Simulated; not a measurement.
Convergence study of the k-point mesh at a smearing width of 0.02 eV for Ge (R-3m, 2 atoms in the cell)

```xyz
2
Lattice="0.0000 2.8431 2.8431 2.8431 0.0000 2.8431 2.8431 2.8431 0.0000" Properties=species:S:1:pos:R:3 pbc="T T T"
Ge     0.0289     0.0289     0.0289
Ge     1.4216     1.4216     1.4216
```

Method of the run: PBE (plane waves, PAW).

Base settings: basis.ecutwfc = 30.9 Ry; kpoints.mp_grid.grid = 8 8 8; hamiltonian.xc = pbe; hamiltonian.pseudopotentials = {kind: paw} (the program's default PAW files); scf.occupations.method = fermi_dirac; scf.occupations.width = 0.0007 Ry.

In this ladder: scf.occupations.width = 0.0015 Ry.

Only quantities that move along the ladder and can be compared are tabulated.

The count of work is k-points × plane waves × bands × iterations; it is no time. 

The starting cell has typed, rounded lattice constants, without a prior relaxation at this level. Its lattice was rescaled by up to half a per cent. One atom was moved a little off its site on purpose. The program's pressure includes its estimate of the finite-basis (Pulay) stress.

| kpoints.mp_grid.grid | free energy less the last step's (meV/atom) | pressure (GPa) | largest difference of a force vector from the last step's (eV/Å) | count of work / last |
|---|---|---|---|---|
| 4 4 4 | 126.53 | 3.82 | 0.146 | 0.0085 |
| 5 5 5 | 50.07 | 2.99 | 0.042 | 0.014 |
| 6 6 6 | 21.85 | 2.81 | 0.039 | 0.021 |
| 8 8 8 | 5.39 | 2.67 | 0.014 | 0.042 |
| 9 9 9 | 2.94 | 2.65 | 0.008 | 0.055 |
| 11 11 11 | 0.99 | 2.64 | 0.003 | 0.095 |
| 13 13 13 | 0.37 | 2.63 | 0.001 | 0.15 |
| 16 16 16 | 0.10 | 2.63 | 0.001 | 0.32 |
| 20 20 20 | 0.02 | 2.63 | 0.001 | 0.59 |
| 24 24 24 | 0.00 | 2.63 | 0.000 | 1.0 |

Coarsest kpoints.mp_grid.grid that holds the free energy within 0.5 meV/atom of the last step, with all finer ones: 13 13 13, at 0.15 of the last step's count of work; the step before is off by 0.99 meV/atom.

Coarsest kpoints.mp_grid.grid that holds the pressure within 0.2 GPa of the last step, with all finer ones: 6 6 6, at 0.021 of the last step's count of work; the step before is off by 0.36 GPa.

Coarsest kpoints.mp_grid.grid that holds the forces within 0.02 eV/Å of the last step, with all finer ones: 8 8 8, at 0.042 of the last step's count of work; the step before is off by 0.039 eV/Å.

Keys are those of the program.
